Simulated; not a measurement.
Consider interstitial Ca in wurtzite AlN, charge state +2. The step: a direct jump of one Ca atom between two equivalent interstitial sites; the atom moves 2.08 Å along (0.67, 0.66, 0.00) of the unit cell; the moving atom starts with neighbours Al at 2.45, 2 Al at 2.55, 2 Al at 2.58; N at 2.11, 2 N at 2.31, 2 N at 2.34 Å and ends with Al at 2.45, 2 Al at 2.55, 2 Al at 2.58; N at 2.11, 2 N at 2.31, 2 N at 2.34 Å. DFT values are from the program (plane-wave PAW, 420 eV unless said) in a cell of 72 host sites, spin-restricted, static, with no finite-size correction. The charge state is imposed; whether it is stable for some Fermi level was not computed. Sites that were not tried may lie lower. For the PBE band: the saddle point's order was not checked, and it lies on a symmetry element of the cell, where a band can be held.

```tsv
Level	Forward barrier (eV)	Cost of the band or of the saddle's single point
CHGNet universal potential (has no charge state), its own band	0.31	-
PBE, a 2×2×2 k-point mesh shifted by half a step along c, band relaxed	0.59	roughly 60 core-minutes
r2SCAN at 500 eV, a 2×2×2 k-point mesh shifted by half a step along c, same geometries	?	about 2.9 core-minutes (a rough figure)
```

Problem. Some entries are withheld; supply them.

Solution. 
- r2SCAN at 500 eV, a 2×2×2 k-point mesh shifted by half a step along c, same geometries, Forward barrier (eV): 0.64

The program is an electronic-structure code.
